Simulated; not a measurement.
**Ru: Ru vacancy, symmetric start**

Consider an 8-atom supercell of Ru in the hcp (Mg type) structure (space group P6_3/mmc, No. 194; a = 2.722 Å, c = 4.291 Å) at its relaxed geometry.

Now apply this change: one Ru atom is removed, atoms relaxed at fixed cell.

All numbers come from PBE (PAW; 420 eV plane waves; spin-orbit coupling left out), earlier PAW set. k-mesh 11×11×11 (Γ-centred); smearing 0.05 eV (Fermi–Dirac).

The pressure goes from zero to -11.4 GPa and the energy gained by relaxation comes out as 0.31 eV. The largest displacement of a host atom from its site in the perfect cell amounts to 0.11 Å.

Final structure:

```yaml
crystal:
  lattice:
    - [5.44406, 0.00000, 0.00000]
    - [-2.72203, 4.71470, 0.00000]
    - [2.72203, 4.71470, 4.29074]
  atoms:
    - { symbol: Ru, position: [0.41578, 0.08289, 0.75000] }
    - { symbol: Ru, position: [0.91711, 0.58422, 0.75000] }
    - { symbol: Ru, position: [0.91711, 0.08289, 0.75000] }
    - { symbol: Ru, position: [0.07140, 0.92860, 0.25000] }
    - { symbol: Ru, position: [0.07140, 0.39281, 0.25000] }
    - { symbol: Ru, position: [0.60719, 0.92860, 0.25000] }
    - { symbol: Ru, position: [0.58333, 0.41667, 0.25000] }
```

In so small a cell the defect repeats every few ångströms: this is an ordered compound, not a dilute defect. The defect started on the symmetric site and kept its symmetry, so it may sit on a saddle. The final runs are not spin-polarised. The defect cell is not spin-polarised.
